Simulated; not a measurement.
Base system: CdS in the zinc blende structure (space group F-43m, No. 216; a = 5.9271 Å). Axes: x, y, z lie along the cube axes.

Modification: a free-standing slab of 2 layers (4 atoms, 2 a layer) is cut normal to [110], with 15 Å of vacuum and the in-plane cell held at bulk.

Computed with PBE, scalar-relativistic without spin-orbit coupling, earlier PAW set.

Give the band edges at the high-symmetry points of the new zone, measured from its valence-band maximum.


| point | valence edge (eV) | conduction edge (eV) |
|---|---|---|
| Γ | 0.00 | 2.09 |
| X | -0.84 | 3.75 |
| Z | -0.36 | 3.13 |
| U | -1.14 | 3.99 |

The gap is 2.09 eV, direct at Γ.

Stability against distortions was not tested. k-point labels follow each cell's own Brillouin zone.
